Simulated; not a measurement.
Take GaN in the zinc blende structure (space group F-43m, No. 216) as the base.

```
CELL_PARAMETERS angstrom
      0.00000     2.27440     2.27440
      2.27440     0.00000     2.27440
      2.27440     2.27440     0.00000
ATOMIC_POSITIONS crystal
  N  0.75000 0.75000 0.75000
  Ga 0.00000 0.00000 0.00000
```

Cartesian axes are those of the cell as printed.

Levels (PAW, earlier PAW set): PBE (420 eV, scalar-relativistic without spin-orbit coupling); HSE06 (420 eV, no spin-orbit coupling).

Its gap is 1.54 eV with PBE and 2.75 eV with HSE06.

The change: tensor shear ε_xz = −3.02 % (engineering shear γ = -0.0604); the atoms relax in the strained cell.

With PBE the gap becomes 1.28 eV.

Problem. If the HSE06 correction stayed the same, what would the HSE06 gap be, and what does the HSE06 run give?

Solution. A rigid correction of +1.21 eV gives 2.49 eV. The HSE06 run gives 2.49 eV, so the two effects roughly add.

Single points use the geometry relaxed with PBE. No phonon test of stability was made. This is not the structure that GaN has at room temperature and ambient pressure.
